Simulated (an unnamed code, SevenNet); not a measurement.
For GaSe (R3m, No. 160, 4 atoms in the cell; start mp-11342; the layered γ polytype, with van der Waals gaps between the layers), the machine-learned potential SevenNet-0 (trained on PBE and PBE+U data) gives:

```
Quantity               Result
-------------------  --------
lattice parameter a   3.821 Å
c axis length        26.083 Å
```

Task: What does PBEsol (plane waves, PAW; the unnamed code) give for the same quantities?

Result: 
- lattice constant a: 3.747 Å (falls by 1.9 %)
- lattice parameter c: 24.519 Å (shrinks by 6.0 %)

Changes are worked out from the printed values.

Unless a cell is named, each level is at its own relaxed cell (SevenNet-0 27.48, PBEsol 24.85 Å³/atom).

Caveats: the PBEsol run has no dispersion correction, on which the c axis of a layered crystal depends. The relaxation could not lower the start's symmetry, so the cell can be a saddle point above a distorted one (SevenNet-0, PBEsol). The unnamed code's density-functional and Hartree–Fock values are scalar-relativistic unless marked +SOC, with PAW data made under PBE.

A start named mp-… is a Materials Project structure, which need not be a measured phase.
